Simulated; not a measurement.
Substrate model: beta-cristobalite SiO2(111) with single silanols, 2x2 cell, lowest Si atoms H-capped and held; cell 10.3 x 10.3 Å at 60°; in-plane lattice constant set by hand; about 7 Å thick over the host's atoms, 24 atoms held. All values below come from PBE-D3(BJ) (plane waves to 420 eV, PAW). k mesh 1 x 1 x 1. The slab states were run without spin polarisation. A thicker slab, a larger cell or a denser mesh can move such energies by a tenth of an eV or more. Barriers come from a climbing-image nudged elastic band between relaxed ends, or a saddle search from its top (force threshold 0.05 eV/Å), without zero-point or thermal terms. The saddle order is not shown. The ends were relaxed from one prepared geometry each.

Elementary step: the surface fragment of Si2Cl6 exchanges a second ligand with a neighbouring O-H group, starting from the surface left by an earlier step (Si2Cl6 exchanges a ligand with a surface O-H group and HCl forms), after HCl has left.

Start:

```
atom     x (Å)   y (Å)   z (Å)
------  ------  ------  ------
Si(0)   -0.067   0.091   7.626
O(17)    1.397   0.799   7.503
O(18)   -1.169   1.186   7.119
O(48)   -0.351  -0.369   9.169
H(49)   -0.492   0.345   9.811
O(50)   -2.706   4.114   9.138
Si(a0)  -2.097   3.861  10.601
Si(a1)  -3.553   2.398  11.727
Cl(a2)  -2.954   0.454  11.443
Cl(a3)  -3.626   2.793  13.734
Cl(a4)  -5.444   2.595  10.928
Cl(a6)  -0.252   2.950  10.488
Cl(a7)  -1.888   5.622  11.620
```

End:

```
atom     x (Å)   y (Å)   z (Å)
------  ------  ------  ------
Si(0)   -0.076   0.313   7.579
O(17)    1.402   0.993   7.512
O(18)   -1.097   0.971   6.499
O(48)   -0.774   0.869   9.001
H(49)    1.594   1.090  10.787
O(50)   -2.177   3.404   8.864
Si(a0)  -1.468   2.186   9.719
Si(a1)  -3.032   1.550  11.360
Cl(a2)  -3.087  -0.477  11.585
Cl(a3)  -2.507   2.388  13.157
Cl(a4)  -4.864   2.324  10.840
Cl(a6)   2.202  -0.054  10.887
Cl(a7)   0.108   3.085  10.782
```

Question: Give the geometry at the top of the path.

Answer: 
```
atom    x (Å)  y (Å)  z (Å)
------  -----  -----  -----
Si(0)   -0.08   0.38   7.54
O(17)    1.42   1.00   7.50
O(18)   -1.13   1.18   6.62
O(48)   -0.71   0.93   9.07
H(49)   -0.26   0.62   9.94
O(50)   -2.33   3.28   8.76
Si(a0)  -1.45   2.53   9.98
Si(a1)  -3.20   1.96  11.43
Cl(a2)  -3.34  -0.05  11.80
Cl(a3)  -2.95   3.01  13.17
Cl(a4)  -5.02   2.55  10.62
Cl(a6)  -0.10   1.32  11.64
Cl(a7)  -0.24   4.18  10.39
```
It lies 2.29 eV over the start.

The cristobalite slab is an idealised model of a hydroxylated silica surface, not a relaxed bulk phase.
